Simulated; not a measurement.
The reference is AlAs in the zinc blende structure (space group F-43m, No. 216; a = 5.678 Å).

The values are results of r2SCAN, no spin-orbit coupling, not measurements.

Before the change:

The band gap is 1.82 eV and the lattice parameter a is 5.678 Å.

One thing is altered: a hydrostatic pressure of 7 GPa.

### Question
What does the calculation give for the band gap after the change?

### Answer
The band gap shrinks by 0.13 eV (1.82 eV → 1.69 eV).

### Question
What does the calculation give for the lattice parameter a after the change?

### Answer
The lattice parameter a drops by 0.146 Å to 5.532 Å.

Load acts through the strain it causes; cell and atoms are relaxed under it. Stability against distortions was not tested. Tetrahedral semiconductors of this kind turn to denser phases somewhere between about 1 and 50 GPa; those were not computed, so compressed cells here can lie past the real transition.
